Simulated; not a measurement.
**KCl: response to strain**

The parent structure is KCl in the rock salt structure (space group Fm-3m, No. 225; a = 6.381 Å). Axes: x, y, z lie along the cube axes.

Strains are applied to the cell and any free atomic positions relax; under biaxial strain the out-of-plane vector relaxes too.

Level of theory: PBE (plane waves to 420 eV, PAW, no spin-orbit coupling).

Notes on the quantities. energy relative to the base: free energy F.

| change | electron mass | volume per atom | energy relative to the base |
|---|---|---|---|
| base | 0.45 mₑ (at Γ) | 32.48 Å³ | 0 meV/atom |
| biaxial strain +1.26 %, plane normal [110], relaxed out of plane | 0.46 mₑ (at Γ) | 33.00 Å³ | +0.9 meV/atom |
| biaxial strain +0.34 %, plane normal [111], relaxed out of plane | 0.45 mₑ (at Γ) | 32.60 Å³ | +0.1 meV/atom |
| biaxial strain +1.80 %, plane normal [111], relaxed out of plane | 0.46 mₑ (at Γ) | 33.08 Å³ | +1.6 meV/atom |
| isotropic strain −5.54 % | 0.43 mₑ (at Γ) | 27.38 Å³ | (withheld) |
| isotropic strain −5.50 % | 0.43 mₑ (at Γ) | 27.41 Å³ | +56 meV/atom |
| isotropic strain −4.84 % | 0.43 mₑ (at Γ) | 27.99 Å³ | +42 meV/atom |
| isotropic strain −2.25 % | 0.44 mₑ (at Γ) | 30.34 Å³ | +8.2 meV/atom |
| isotropic strain +4.20 % | 0.47 mₑ (at Γ) | 36.75 Å³ | (withheld) |
| uniaxial strain ε_zz = +0.99 % | 0.45 mₑ (at Γ) | 32.80 Å³ | +0.3 meV/atom |

**Question.** Complete the table.

**Answer.** 
- isotropic strain −5.54 %, energy relative to the base: +57 meV/atom
- isotropic strain +4.20 %, energy relative to the base: +22 meV/atom

A biaxial case was relaxed in a doubled cell and then solved in the primitive one. The levels and masses belong to the bands next to the band gap. Effective masses come from finite differences of ±0.01 Å⁻¹. Whether these cells are dynamically stable was not tested.

The program is a quantum-chemistry and plane-wave code.
